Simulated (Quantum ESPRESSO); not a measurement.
**Several settings converged on a (001) slab of TaS2 (cut from a parent of space group no. 164; 6 atoms in the cell)**

```xyz
6
Lattice="3.3930 0.0000 0.0000 -1.6965 2.9384 0.0000 0.0000 0.0000 23.2268" Properties=species:S:1:pos:R:3 pbc="T T T"
Ta     0.0000     0.0000     8.5201
S      1.6965     0.9795     7.0000
S      0.0000     1.9590    10.0403
Ta     0.0000     0.0000    14.7066
S      1.6965     0.9795    13.1865
S      0.0000     1.9590    16.2268
```

Base method: PBEsol, PseudoDojo standard norm-conserving (PBESOL) pseudopotentials (plane waves; Quantum ESPRESSO).

Base settings: ecutwfc = 60 Ry; occupations = smearing; smearing = gauss; degauss = 0.0073499 Ry; potentials = {Ta: Ta.upf, S: S.upf}; K_POINTS = automatic 5 5 1 0 0 0; conv_thr = 1e-10 Ry; mixing_beta = 0.3.

The count of work is k-points × plane waves × bands × iterations; it is no time. Core times come from one kind of shared machine, to one figure; runs under 30 s give none.

**The vacuum**

The mesh stays at the base's, so the ladder's end is converged at best in this setting alone.

Only quantities that move along the ladder and can be compared are tabulated.

| vacuum between outermost atoms (Å) | free energy less the last step's (meV/atom) | largest difference of a force vector from the last step's (eV/Å) | count of work / last | core time / last (rough) |
|---|---|---|---|---|
| 3.0 | -3.48 | 0.036 | 0.29 | 0.2 |
| 5.0 | 0.02 | 0.003 | 0.41 | 0.3 |
| 7.0 | 0.03 | 0.000 | 0.44 | 0.4 |
| 14.0 | 0.01 | 0.000 | 0.59 | 0.5 |
| 30.0 | 0.00 | 0.000 | 1.0 | 1 |

Smallest vacuum between outermost atoms (Å) that holds the forces within 0.005 eV/Å of the last step, with all finer ones: 5.0, at 0.41 of the last step's count of work and about 0.3 of the last step's time; the step before is off by 0.036 eV/Å.

Smallest vacuum between outermost atoms (Å) that holds the free energy within 0.5 meV/atom of the last step, with all finer ones: 5.0, at 0.41 of the last step's count of work and about 0.3 of the last step's time; the step before is off by 3.5 meV/atom.

**The k-point mesh**

Only quantities that move along the ladder and can be compared are tabulated.

```tsv
K_POINTS	free energy less the last step's (meV/atom)	largest difference of a force vector from the last step's (eV/Å)	count of work / last	core time / last (rough)
automatic 2 2 1 0 0 0	381.51	0.737	0.068	0.07
automatic 4 4 1 0 0 0	-16.68	0.058	0.12	0.1
automatic 5 5 1 0 0 0	-8.28	0.119	0.14	0.1
automatic 18 18 1 0 0 0	0.00	0.000	1.0	1
```

Coarsest K_POINTS that holds the forces within 0.02 eV/Å: not settled: the last two steps still differ by 0.12 eV/Å, over half the tolerance, so the ladder does not show it.

Coarsest K_POINTS that holds the free energy within 5 meV/atom: not settled: the last two steps still differ by 8.3 meV/atom, over half the tolerance, so the ladder does not show it.

**The plane-wave cutoff**

The mesh stays at the base's, so the ladder's end is converged at best in this setting alone.

Only quantities that move along the ladder and can be compared are tabulated.

| ecutwfc | free energy less the last step's (meV/atom) | largest difference of a force vector from the last step's (eV/Å) | count of work / last | core time / last (rough) |
|---|---|---|---|---|
| 30 Ry | 374.64 | 0.044 | 0.13 | – |
| 42 Ry | 25.19 | 0.001 | 0.22 | 0.2 |
| 60 Ry | 0.54 | 0.001 | 0.35 | 0.3 |
| 120 Ry | 0.00 | 0.000 | 1.0 | 1 |

Coarsest ecutwfc that holds the forces within 0.02 eV/Å of the last step, with all finer ones: 42 Ry, at 0.22 of the last step's count of work and about 0.2 of the last step's time; the step before is off by 0.044 eV/Å.

Coarsest ecutwfc that holds the free energy within 5 meV/atom of the last step, with all finer ones: 60 Ry, at 0.35 of the last step's count of work and about 0.3 of the last step's time; the step before is off by 25 meV/atom.

On the base run: the starting cell comes from a database of computed structures (which also holds hypothetical and non-ambient phases and stackings), without a prior relaxation at this level. The slab is cut from that crystal, and its faces are unrelaxed. Its lattice was rescaled by up to half a per cent. Spin polarisation is off. Without a gap this mesh is coarse (it stands for a supercell whose shortest in-plane vector is 17 Å).
